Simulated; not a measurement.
Take GaCuSe2 in the chalcopyrite structure (space group I-42d, No. 122; a = 5.672 Å, c = 11.263 Å) as the base. Axes: x, y, z lie along a, b, c of the conventional cell.

Computed with DFT with PBE, PAW potentials and a 420 eV plane-wave cutoff, no spin-orbit coupling.

Strains are applied to the cell and any free atomic positions relax.

One change was made to it. Results:

The shortest interatomic distance decreases by 0.014 bohr (4.592 bohr → 4.578 bohr); the energy increases by 0.4 meV/atom; the pressure (mean of the normal stresses, compression positive) goes from zero to 0.5 GPa.

What was done to the base?
(A) uniaxial strain ε_zz = −3.32 %
(B) isotropic strain −3.63 %
(C) uniaxial strain ε_yy = −0.81 %
(D) isotropic strain −4.67 %
(E) uniaxial strain ε_xx = −5.24 %

C, uniaxial strain ε_yy = −0.81 %. For comparison, the energy relative to the base in the other runs: isotropic strain −4.67 % gives +100 meV/atom; isotropic strain −3.63 % gives +58 meV/atom; uniaxial strain ε_zz = −3.32 % gives +6.8 meV/atom; uniaxial strain ε_xx = −5.24 % gives +17 meV/atom.

No phonon test of stability was made. All final runs are without spin polarisation. Gaps under 0.05 eV, about the width of the smearing, are given as zero.
